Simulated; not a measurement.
Start from PbTiO$_{3}$ in the cubic perovskite structure (space group Pm-3m, No. 221; a = 3.919 Å).

Structures relaxed with PBEsol, PAW, 420 eV (without spin-orbit coupling).

Base:

Simulated powder pattern, Mo Kα, λ = 0.71073 Å (kinematic, ideal powder, no thermal factors, no anomalous dispersion; the 10 strongest lines at most, above 2 %, up to 2θ = 40°):

```csv
2θ (°),I/Imax (%),hkl
10.40,38,(100)
14.73,100,(110)
18.07,31,(111)
20.90,32,(200)
23.40,23,(210)
25.66,46,(211)
29.72,22,(220)
31.57,13,(221)
33.32,21,(310)
39.66,24,(321)
```

After one change:

Simulated powder pattern, Mo Kα, λ = 0.71073 Å (kinematic, ideal powder, no thermal factors, no anomalous dispersion; the 10 strongest lines at most, above 2 %, up to 2θ = 40°):

```
2θ (°)  I/Imax (%)
------  ----------
9.16           100
14.98           99
17.58           65
18.37           24
21.24           40
23.17           32
26.09           44
27.71           26
30.22           26
31.64           26
```

Q: Which of these changes matches the shifts?
A) x(C) = 0.5, 10 atoms, P4/mmm (arrangement A)
B) x(C) = 0.5, 10 atoms, Fm-3m
C) x(C) = 0.5, 10 atoms, P4/mmm (arrangement B)

A: B, x(C) = 0.5, 10 atoms, Fm-3m. Its volume per atom is 11.47 Å³ against 12.04 Å³, and its space group is Fm-3m (No. 225).

Each cell is one ordered arrangement of few atoms, which overstates ordering effects compared with a random alloy. Whether these cells are dynamically stable was not tested. No Hubbard U is applied, and correlation can decide whether such a compound is a metal. All final runs are without spin polarisation. Many cubic perovskites are stable only at high temperature; tilts and polar distortions were not tested. This is not the structure that PbTiO3 has at room temperature and ambient pressure.
